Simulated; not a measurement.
A periodic cell of InAs (zinc blende) whose third vector is tilted, so that it holds one planar fault; atoms relaxed along the normal.

```
CELL_PARAMETERS angstrom
      4.37453     0.00000     0.00000
      0.00000     4.37453     0.00000
      2.91636     0.00000    18.55958
ATOMIC_POSITIONS crystal
  In 0.35559 0.00000 0.96662
  As 0.97938 0.50000 0.03094
  In 0.41759 0.50000 0.12362
  As 0.36155 0.00000 0.20767
  In 0.80575 0.00000 0.29137
  As 0.75011 0.50000 0.37484
  In 0.19435 0.50000 0.45847
  As 0.13873 0.00000 0.54190
  In 0.58297 0.00000 0.62554
  As 0.52735 0.50000 0.70897
  In 0.97142 0.50000 0.79287
  As 0.91521 0.00000 0.87719
```

k-points: Γ-centred 6×6×2 mesh; occupations: Fermi-Dirac, 0.050 eV; spin polarisation not allowed. Scalar-relativistic, no spin-orbit coupling.

Problem. By how much is the crystal slipped, and what fault energy does PBE run with an electronic-structure code give against the unslipped cell?

Solution. On the {100} plane the upper crystal moved by 8/12 of 1/2<110>, a shift of (2.92, 0.00) Å; the fault energy is 824 mJ/m² at the held height of the stack.
